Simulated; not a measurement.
## Fe2B: pressure series

The parent structure is Fe2B (space group I4/mcm, No. 140; a = 4.9833 Å, c = 4.1556 Å; ferromagnetic).

Cell and atoms are relaxed at each pressure.

Method: DFT with PBEsol, PAW potentials and a 420 eV plane-wave cutoff, no spin-orbit coupling.

```tsv
P (GPa)	V (Å³/atom)
-1.99	8.671
-1.00	8.635
0.30	8.589
0.70	8.575
1.50	8.548
3.00	8.498
5.00	8.433
7.50	8.355
10.00	8.282
```

A third-order Birch–Murnaghan fit to these points gives V₀ = 8.60 Å³/atom, B₀ = 244 GPa and B₀′ = 4.5. At pressure 10 GPa the volume is 96.3 % of V₀.

The magnetic state is the one reached from the starting moments; the real material's order can differ, and small cells can't hold many antiferromagnetic ones. Load acts through the strain it causes; cell and atoms are relaxed under it. Stability against distortions was not tested. Competing high-pressure phases were not computed.
